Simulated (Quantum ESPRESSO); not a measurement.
Worked example: self-consistent single point of Nb₃In (Pm-3n, 8 atoms in the cell) in Quantum ESPRESSO.

Level of theory: LDA (PZ), GBRV 1.5 ultrasoft (LDA) pseudopotentials (plane waves; Quantum ESPRESSO).

```xyz
8
Lattice="5.3030 0.0000 0.0000 0.0000 5.3030 0.0000 0.0000 0.0000 5.3030" Properties=species:S:1:pos:R:3 pbc="T T T"
Nb     1.3257     0.0000     2.6515
Nb     2.6515     3.9772     0.0000
Nb     3.9772     0.0000     2.6515
Nb     2.6515     1.3257     0.0000
Nb     0.0000     2.6515     3.9772
Nb     0.0000     2.6515     1.3257
In     0.0000     0.0000     0.0000
In     2.6515     2.6515     2.6515
```

Reference input (self-consistent single point, DFT, LDA (PZ), plane waves, GBRV 1.5 ultrasoft (LDA) pseudopotentials): ecutwfc = 40 Ry; ecutrho = 320 Ry; occupations = smearing; smearing = cold; degauss = 0.0147 Ry; potentials = {Nb: nb_lda_v1.uspp.F.UPF, In: in_lda_v1.4.uspp.F.UPF}; K_POINTS = automatic 4 4 4 0 0 0; conv_thr = 1e-10 Ry. This run's input differs from it in these lines:

```diff
@@ -17,3 +17,3 @@
   smearing = 'cold'
-  degauss = 0.0147
+  degauss = 0.0073499
 /
```

Log, with long lists cut:

```
     Self-consistent Calculation

     iteration #  1     ecut=    40.00 Ry     beta= 0.70

     total energy              =    -973.97503741 Ry
     estimated scf accuracy    <       2.60951476 Ry

     iteration #  2     ecut=    40.00 Ry     beta= 0.70

     total energy              =    -974.68682524 Ry
     estimated scf accuracy    <       0.39388113 Ry

     iteration #  3     ecut=    40.00 Ry     beta= 0.70

     total energy              =    -974.77608871 Ry
     estimated scf accuracy    <       0.01014593 Ry

   [... 5 blocks of this kind left out ...]

     iteration #  9     ecut=    40.00 Ry     beta= 0.70

     total energy              =    -974.77977959 Ry
     estimated scf accuracy    <          2.2E-10 Ry

     iteration # 10     ecut=    40.00 Ry     beta= 0.70
     End of self-consistent calculation

     the Fermi energy is    16.4770 ev

!    total energy              =    -974.77977959 Ry
     estimated scf accuracy    <          5.6E-12 Ry
     smearing contrib. (-TS)   =       0.00113806 Ry
     internal energy E=F+TS    =    -974.78091764 Ry

     convergence has been achieved in  10 iterations

     Forces acting on atoms (cartesian axes, Ry/au):

     atom    1 type  1   force =     0.00000000    0.00000000    0.00000000
   [... zero for the other atoms too ...]

     Total force =     0.000000     Total SCF correction =     0.000000

          total   stress  (Ry/bohr**3)                   (kbar)     P=      -85.60
  -0.00058188   0.00000000   0.00000000          -85.60        0.00        0.00
   0.00000000  -0.00058188   0.00000000            0.00      -85.60        0.00
   0.00000000   0.00000000  -0.00058188            0.00        0.00      -85.60

   JOB DONE.
```

The run converged in 10 iterations. Against the reference run the free energy goes down by 2.6 meV/atom and the pressure hardly changes (-8.53 to -8.56 GPa).

The starting cell comes from a database of published, mostly measured structures (it also holds non-ambient and calculated ones), without a prior relaxation at this level. Spin polarisation is off. With a pressure of about -9 GPa the cell is away from its equilibrium volume at this level.

Cost on one core of a shared machine: roughly 90 s.
